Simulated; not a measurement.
# ZrS2, response to strain

Base system: ZrS₂ in the CdI2 type structure (space group P-3m1, No. 164; a = 3.6348 Å, c = 5.7196 Å; layered, stacked along the Cartesian z axis). Axes: x lies along a and z along c of the hexagonal cell.

Strains are applied to the cell and any free atomic positions relax.

Calculations: PBE-D3(BJ)/PAW, no spin-orbit coupling.

```
uniaxial strain ε_xx (%)  band gap (eV)
------------------------  -------------
-2.5                               0.49
-2                                 0.53
-1.5                               0.56
-1                                    ?
-0.5                               0.63
0                                  0.66
```

Task: Fit E_g = E₀ + Dε (ε in %) to the rows shown and predict the withheld row.

Result: Least squares on the printed values gives E₀ = 0.66 eV, D = 67.7 meV per % of strain (largest residual 0.00 eV); this predicts 0.59 eV, and the run gives 0.59 eV, in agreement.

No phonon test of stability was made.
